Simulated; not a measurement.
Unnamed-code run on MgSe (P6_3mc, 4 atoms in the cell): self-consistent single point.

Method of the run: HSE06, default PAW files made with PBE (plane waves; the unnamed code).

```
MgSe
1.0
    4.22147     0.00000     0.00000
   -2.11074     3.65590     0.00000
    0.00000     0.00000     6.81672
Mg Se
2 2
Direct
  0.66667   0.33333   0.49831
  0.33333   0.66667   0.99831
  0.66667   0.33333   0.87669
  0.33333   0.66667   0.37669
```

Reference input (self-consistent single point, DFT, HSE06, plane waves, default PAW files made with PBE): basis.ecutwfc = 420 eV; kpoints.mp_grid.grid = 5 5 2; hamiltonian.xc = hse06; hamiltonian.pseudopotentials = {kind: paw} (the program's default PAW files); scf.occupations.method = fixed. This run's input differs from it in these lines:

Unnamed-code input:
```diff
@@ -14,3 +14,3 @@
 kpoints:
-  mp_grid: { grid: [5, 5, 2] }
+  mp_grid: { grid: [4, 4, 3] }
 hamiltonian:
```

The program printed (abridged):

```
   [... inner SCF lines left out ...]
SCF 1 stopped early in 2 iterations: F = -14790.774395 eV  dr2 = 3.17e-5
Functional: x = pbe(κ = 0.804, μ = 0.2195149727645171) + 0.25 (exact − pbe) at short range (hse, ω = 0.20786987370883472 Å⁻¹), c = pbe(β = 0.06672455060314922); HSE06 as pw.x's `hse` composes it (authors' and Libxc's form: `xc: wpbeh`)
Exchange kernel: α = 0.2500, screened, ω = 0.2079 Å⁻¹, Wigner–Seitz truncation, v(0) = 1039.2198 eV·Å³, q-mesh 4×4×3, nearest image of the exchange supercell L = 16.89 Å, pair-density grid 20×20×30, without the augmentation charges, whose exchange [...]
SCF 2 stopped early in 6 iterations: F = -14794.781985 eV  dr2 = 8.22e-7
hybrid outer 1: dexx = +8.152e-3 eV, tail = 1.05e-4 eV
Exchange kernel: α = 0.2500, screened, ω = 0.2079 Å⁻¹, Wigner–Seitz truncation, v(0) = 1039.2198 eV·Å³, q-mesh 4×4×3, nearest image of the exchange supercell L = 16.89 Å, pair-density grid 20×20×30, without the augmentation charges, whose exchange [...]
SCF 3 converged in 5 iterations: F = -14794.782107 eV  dr2 = 1.66e-10
hybrid outer 2: dexx = +4.156e-7 eV, tail = 3.42e-8 eV, Δε = 1.36e-3 eV (about 5.74e-5 eV left of the loop's levels), ΔF = 3.96e-4 eV/Å (tail 2.34e-4)
hybrid SCF converged: 2 outer / 11 inner (+2 warm-up), last move |dexx| = 4.16e-7 eV, tail = 3.42e-8 eV
Stability not checked (fock_operator)
Free energy (F): -14794.782107 eV
Frozen-core exchange: fock
Internal energy: -14794.782107 eV  (E = F + TS)
E sigma→0 (E₀):  -14794.782107 eV
Fermi energy:    3.579986 eV
--- Forces (eV/Å), atoms counted from 1 ---
  atom   1  Mg    -0.00000000    -0.00000000    -0.01212819
  atom   2  Mg     0.00000000    -0.00000000    -0.01212819
  atom   3  Se     0.00000000     0.00000000     0.01215415
  atom   4  Se     0.00000000     0.00000000     0.01215415
--- Stress (GPa, compression-positive) ---
        0.249192       0.000000       0.000000
        0.000000       0.249192       0.000000
        0.000000       0.000000       0.073580
  P = ⅓ Tr σ = 0.1907 GPa (1.907 kbar)
  The stress holds the Pulay correction. Without it, at fixed plane waves, as pw.x and ABINIT print it: P = 0.1800 GPa
```

The run converged, with 13 iterations in all over 3 SCF loops. Against the reference run the free energy rises by 3.3 meV/atom, the pressure moves little (0.15 to 0.19 GPa), the largest force hardly changes (0.010 to 0.012 eV/Å) and the gap on the mesh moves little (3.644 to 3.642 eV).

The starting cell comes from a database of computed structures (which also holds hypothetical and non-ambient phases and stackings), without a prior relaxation at this level. The unnamed code's pressure includes its estimate of the finite-basis (Pulay) stress.

Cost on one core of a shared machine: roughly 40 s.
